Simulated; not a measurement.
# What Se vacancy, symmetric start does to GaSe

Consider a 16-atom supercell of GaSe in the beta-GaS type structure (space group P6_3/mmc, No. 194; a = 3.7694 Å, c = 15.9642 Å; layered, stacked along the Cartesian z axis) at its relaxed geometry.

The change: one Se atom is removed, atoms relaxed at fixed cell.

Method: PBE-D3(BJ) (plane waves to 420 eV, PAW, without spin-orbit coupling), earlier PAW set. k-mesh 4×6×2 (Γ-centred); smearing 0.01 eV (Fermi–Dirac).

```json
[
 {"quantity": "pressure", "base": "0.0 GPa", "changed": "-0.9 GPa", "shift": "-0.9 GPa"},
 {"quantity": "energy gained by relaxation", "base": "–", "changed": "0.19 eV", "shift": "–"},
 {"quantity": "largest displacement of a host atom from its site in the perfect cell, after taking out the common (median) shift of all atoms", "base": "–", "changed": "0.57 Å", "shift": "–"}
]
```

Final structure:

```yaml
crystal:
  lattice:
    - [5.65415, -3.26442, 0.00000]
    - [1.88472, 3.26442, 0.00000]
    - [0.00000, 0.00000, 15.96417]
  atoms:
    - { symbol: Ga, position: [0.82983, 0.50000, 0.17558] }
    - { symbol: Ga, position: [0.33047, 0.00000, 0.17661] }
    - { symbol: Ga, position: [0.15386, 0.50000, 0.66988] }
    - { symbol: Ga, position: [0.74398, 0.00000, 0.66116] }
    - { symbol: Ga, position: [0.14326, 0.50000, 0.82550] }
    - { symbol: Ga, position: [0.66450, 0.00000, 0.82004] }
    - { symbol: Ga, position: [0.83081, 0.50000, 0.32908] }
    - { symbol: Ga, position: [0.33047, 0.00000, 0.33037] }
    - { symbol: Se, position: [0.34270, 0.00000, 0.60574] }
    - { symbol: Se, position: [0.16406, 0.50000, 0.10226] }
    - { symbol: Se, position: [0.66274, 0.00000, 0.10183] }
    - { symbol: Se, position: [0.16277, 0.50000, 0.40378] }
    - { symbol: Se, position: [0.66529, 0.00000, 0.40379] }
    - { symbol: Se, position: [0.81746, 0.50000, 0.90239] }
    - { symbol: Se, position: [0.32445, 0.00000, 0.89235] }
```

In so small a cell the defect repeats every few ångströms: this is an ordered compound, not a dilute defect. The mesh was chosen for an insulator and is coarse for the gapless case. The defect started on the symmetric site and kept its symmetry, so it may sit on a saddle. Starting moments died away for the Se vacancy; another magnetic solution may exist. The defect cell is spin-polarised and ends with 0.0 μB. The program warned that a D3 coordination switch lies within reach, so dispersion energies are less smooth here.

The program is a first-principles code.
